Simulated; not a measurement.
Fermi-surface figures of metals: Ag (Fm-3m) under several functionals (unnamed code without spin-orbit coupling). The PBE cell:

```
CELL_PARAMETERS angstrom
      0.00000     2.07532     2.07532
      2.07532     0.00000     2.07532
      2.07532     2.07532     0.00000
ATOMIC_POSITIONS crystal
  Ag 0.00000 0.00000 0.00000
```

| Functional | cell relaxed with | volume (Å³/atom) | density of states at the Fermi level per atom | Drude plasma energy | root-mean-square Fermi velocity | resistivity times mean free path |
|---|---|---|---|---|---|---|
| PBE | PBE | 17.88 | 0.28 states/eV | 9.0 eV | 14.1 ×10⁵ m/s | 8.7 ×10⁻¹⁶ Ω·m² |
| PBEsol | PBEsol | 16.67 | 0.26 states/eV | 9.2 eV | 14.3 ×10⁵ m/s | 8.4 ×10⁻¹⁶ Ω·m² |
| r2SCAN | PBEsol | 16.67 | 0.25 states/eV | 9.5 eV | 15.1 ×10⁵ m/s | 8.3 ×10⁻¹⁶ Ω·m² |

For the density of states at the Fermi level per atom, PBE gives 0.28 states/eV and r2SCAN 0.25 states/eV: PBE lies 10 % above.

The PBE and r2SCAN rows stand on cells whose volumes differ by 7.2 %, so the difference holds the effect of the cell as well as that of the functional.

Metals at this level; values at 300 K, both spins, means over directions. As a rough test of the mesh, the Fermi surface's area from every second k point is almost the same as from the full mesh. The product of resistivity and mean free path takes one path for all states. Spin-orbit coupling is left out.
